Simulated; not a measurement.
The slab is beta-cristobalite SiO2(111) with single silanols, 2x2 cell, lowest Si atoms H-capped and held; cell 10.3 x 10.3 Å at 60°; in-plane lattice constant set by hand; about 7 Å thick over the host's atoms, 24 atoms held. These are PBE-D3(BJ) (plane waves to 420 eV, PAW) values and carry that method's errors. Sampling: 1x1x1 k points. The slab states were run without spin polarisation. No spin-orbit coupling. Slab thickness, cell and mesh are as stated and are not converged limits. No zero-point or entropy terms are included. Each state was relaxed from one prepared geometry.

One H2O a cell is brought to the surface left by an earlier step (SnCl4 exchanges a ligand with a surface O-H group and HCl forms), after HCl has left. Relaxed result near the molecule:

```
atom     x (Å)  y (Å)   z (Å)
------  ------  -----  ------
H(49)    5.248  8.091   9.633
O(50)    7.583  4.054   9.177
O(52)   12.836  4.214   9.218
H(55)    9.280  8.290   9.499
Sn(a0)   8.006  4.942  10.872
Cl(a2)   6.470  3.936  12.285
Cl(a3)   7.411  7.202  10.352
Cl(a4)  10.264  4.406  11.029
O(b0)    8.697  6.167  12.934
H(b1)    9.667  6.054  12.906
H(b2)    8.536  7.112  12.757
```

Question: What is the adsorption energy against the free H2O and the slab before, and how much of it is dispersion?

Answer: -0.37 eV (negative: bound); the D3 term gives -0.12 eV of it. Bonds to the surface: Sn(a0)-O(b0) 2.50 Å.

The cristobalite slab is an idealised model of a hydroxylated silica surface, not a relaxed bulk phase.
